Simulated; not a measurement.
## TiC: response to strain

The reference is TiC in the rock salt structure (space group Fm-3m, No. 225; a = 4.3327 Å; relaxed with 0.1 eV smearing). Axes: x, y, z lie along the cube axes.

Strains are applied to the cell and any free atomic positions relax; under biaxial strain the out-of-plane vector relaxes too; under stress the whole cell relaxes.

Computed with Kohn–Sham DFT with the PBE functional, run with PAW and 420 eV plane waves, no SOC, earlier PAW set.

Notes on the quantities. pressure: mean of the normal stresses, compression positive; energy relative to the base: free energy F.

```json
[
 {"case": "base", "pressure": "0.0 GPa", "energy relative to the base": "0 meV/atom", "space group": "Fm-3m (No. 225)", "shortest interatomic distance": "2.166 Å"},
 {"case": "biaxial strain +4.98 %, plane normal [001], relaxed out of plane", "pressure": "-14.3 GPa", "energy relative to the base": "+76 meV/atom", "space group": "I4/mmm (No. 139)", "shortest interatomic distance": "2.121 Å"},
 {"case": "biaxial strain +1.16 %, plane normal [111], relaxed out of plane", "pressure": "-4.0 GPa", "energy relative to the base": "+4.4 meV/atom", "space group": "R-3m (No. 166)", "shortest interatomic distance": "2.178 Å"},
 {"case": "isotropic strain −1.19 %", "pressure": "9.7 GPa", "energy relative to the base": "+10 meV/atom", "space group": "Fm-3m (No. 225)", "shortest interatomic distance": "2.141 Å"},
 {"case": "isotropic strain +3.02 %", "pressure": "-18.6 GPa", "energy relative to the base": "+60 meV/atom", "space group": "Fm-3m (No. 225)", "shortest interatomic distance": "2.232 Å"},
 {"case": "uniaxial strain ε_xx = −0.67 %", "pressure": "(withheld)", "energy relative to the base": "(withheld)", "space group": "I4/mmm (No. 139)", "shortest interatomic distance": "(withheld)"},
 {"case": "uniaxial strain ε_xx = +3.52 %", "pressure": "-7.5 GPa", "energy relative to the base": "+18 meV/atom", "space group": "I4/mmm (No. 139)", "shortest interatomic distance": "2.166 Å"},
 {"case": "uniaxial strain ε_yy = −5.97 %", "pressure": "19.5 GPa", "energy relative to the base": "+72 meV/atom", "space group": "I4/mmm (No. 139)", "shortest interatomic distance": "2.037 Å"},
 {"case": "tensor shear ε_xy = −0.49 %", "pressure": "0.0 GPa", "energy relative to the base": "+0.5 meV/atom", "space group": "Immm (No. 71)", "shortest interatomic distance": "2.166 Å"},
 {"case": "uniaxial stress, 0.5 GPa compression along x", "pressure": "–", "energy relative to the base": "0.0 meV/atom", "space group": "I4/mmm (No. 139)", "shortest interatomic distance": "2.164 Å"}
]
```

Q: Some entries are withheld; estimate them.

A: 
- uniaxial strain ε_xx = −0.67 %, pressure: 1.7 GPa
- uniaxial strain ε_xx = −0.67 %, energy relative to the base: +0.7 meV/atom
- uniaxial strain ε_xx = −0.67 %, shortest interatomic distance: 2.152 Å

Stability under load was not tested beyond the relaxation. The final runs are not spin-polarised.
